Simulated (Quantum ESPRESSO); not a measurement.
**One base run on CsPbBr3 (Pnma, 20 atoms in the cell) and variants with one to three settings moved**

```xyz
20
Lattice="8.4708 0.0000 0.0000 0.0000 11.9027 0.0000 0.0000 0.0000 8.1173" Properties=species:S:1:pos:R:3 pbc="T T T"
Cs     3.7258     2.9757     4.2165
Cs     4.7450     8.9270     3.9008
Cs     0.5096     8.9270     0.1579
Cs     7.9612     2.9757     7.9594
Pb     0.0000     5.9513     4.0586
Pb     4.2354     5.9513     0.0000
Pb     4.2354     0.0000     0.0000
Pb     0.0000     0.0000     4.0586
Br     8.4177     8.9270     4.5430
Br     0.0530     2.9757     3.5743
Br     4.2884     2.9757     0.4844
Br     4.1824     8.9270     7.6329
Br     1.7028     0.3773     6.5165
Br     6.7680    11.5254     1.6008
Br     2.5326    11.5254     2.4578
Br     5.9382     0.3773     5.6595
Br     5.9382     5.5740     5.6595
Br     2.5326     6.3286     2.4578
Br     6.7680     6.3286     1.6008
Br     1.7028     5.5740     6.5165
```

Base run A: PBE, PseudoDojo standard norm-conserving (PBE) pseudopotentials run with Quantum ESPRESSO, self-consistent single point.

Its settings: ecutwfc = 65 Ry; occupations = smearing; smearing = fermi-dirac; degauss = 0.00147 Ry; potentials = {Cs: Cs.upf, Pb: Pb.upf, Br: Br.upf}; K_POINTS = automatic 2 1 2 0 0 0; conv_thr = 1e-11 Ry; mixing_beta = 0.7.

The starting cell comes from a database of computed structures (which also holds hypothetical and non-ambient phases and stackings), without a prior relaxation at this level. Its lattice was rescaled by a random factor within 2.5 % of one. Spin-orbit coupling is off. The 2 1 2 mesh is coarse and no denser one was run, so energies and pressures are not shown to be converged with k-points.

ΔF is the free energy per atom less that of run A. A dash stands where there is no value to compare (another energy zero or no entropy term, no result, no spin, no clean gap, or a mesh too coarse for one). Total energies depend on the potentials, the functional and any Hubbard or dispersion term, so they are compared only between runs that share all of them.

Run A gave: pressure (GPa) 0.80; largest force (eV/Å) 0.210; gap on the mesh (eV) 2.014; k-points 4.

Runs:
- B: conv_thr: 1e-11 Ry → 7.3e-10 Ry
- C: input_dft: default → rpbe [RPBE]
- D: ecutwfc: 65 Ry → 39 Ry
- E: lattice scaled by 1.03
- F: K_POINTS: automatic 2 1 2 0 0 0 → automatic 1 1 1 1 1 1
- G: mixing_ndim: default → 12
- H: ecutwfc: 65 Ry → 40 Ry; pseudopotentials: {Cs: Cs.upf, Pb: Pb.upf, Br: Br.upf} → {Cs: cs_pbe_v1.uspp.F.UPF, Pb: pb_pbe_v1.uspp.F.UPF, Br: br_pbe_v1.4.uspp.F.UPF}; ecutrho: default → 200 Ry

Q: What does run C change against A?

A: The pressure goes from 0.80 to 2.08 GPa, the largest force goes from 0.210 to 0.219 eV/Å and the gap on the mesh goes from 2.014 to 2.128 eV.

Q: What does run D change against A?

A: The free energy goes up by 87.2 meV/atom, the pressure goes from 0.80 to -2.14 GPa, the largest force stays at 0.210 eV/Å and the gap on the mesh hardly changes (2.014 to 2.005 eV).

```csv
run,ΔF (meV/atom),pressure (GPa),largest force (eV/Å),gap on the mesh (eV),k-points
A,0.00,0.80,0.210,2.014,4
B,0.00,0.80,0.210,2.014,4
C,–,2.08,0.219,2.128,4
D,87.2,-2.14,0.210,2.005,4
E,2.4,-0.86,0.130,2.225,4
F,-63.6,0.15,0.195,–,1
G,0.00,0.80,0.210,2.014,4
H,–,0.78,0.211,2.017,4
```
